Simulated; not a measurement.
ZnSe in the zinc blende type, held in plane at the (001) lattices named and relaxed along the normal at PBE; tensile side. Left out are strains over 5 %, unequal in-plane strains and gaps under 0.1 eV.

Methods: PBE (plane waves to 420 eV, PAW); HSE06 (plane waves to 420 eV, PAW). Geometries and values that name no level are of the first. Spin–orbit coupling is left out; with elements this heavy it can move edges by tenths of an eV. HSE06 ran on meshes of its own (5×5×4); its edges and gaps are taken over the mesh and over extra points off it, mostly where PBE has its edges.

```json
[
 {"in-plane lattice of": "GaAs", "in-plane strain (%)": "0.2600", "HSE06 gap (eV)": "2.23"},
 {"in-plane lattice of": "Ge", "in-plane strain (%)": "0.5900", "HSE06 gap (eV)": "withheld"},
 {"in-plane lattice of": "ZnSe +1 %", "in-plane strain (%)": "1.010", "HSE06 gap (eV)": "2.16"},
 {"in-plane lattice of": "Ge +1 %", "in-plane strain (%)": "1.600", "HSE06 gap (eV)": "2.11"},
 {"in-plane lattice of": "BeTe +3 %", "in-plane strain (%)": "1.770", "HSE06 gap (eV)": "2.10"},
 {"in-plane lattice of": "ZnSe +2 %", "in-plane strain (%)": "2.010", "HSE06 gap (eV)": "2.08"},
 {"in-plane lattice of": "MgS +3 %", "in-plane strain (%)": "2.380", "HSE06 gap (eV)": "2.05"},
 {"in-plane lattice of": "Ge +2 %", "in-plane strain (%)": "2.600", "HSE06 gap (eV)": "2.03"},
 {"in-plane lattice of": "ZnSe +3 %", "in-plane strain (%)": "3.010", "HSE06 gap (eV)": "1.99"},
 {"in-plane lattice of": "InP", "in-plane strain (%)": "3.970", "HSE06 gap (eV)": "1.92"},
 {"in-plane lattice of": "HgS", "in-plane strain (%)": "4.530", "HSE06 gap (eV)": "1.87"},
 {"in-plane lattice of": "MgSe", "in-plane strain (%)": "4.580", "HSE06 gap (eV)": "1.87"}
]
```

Fit y = a + b x to the rows shown by least squares, with x the second column and y the third, and predict the withheld row.

The fit gives a = 2.246 and b = -0.0829, with a root-mean-square miss of 0.003 on the rows shown. At x = 0.5900 it predicts 2.20; the run gives 2.20, a miss of 0.00.
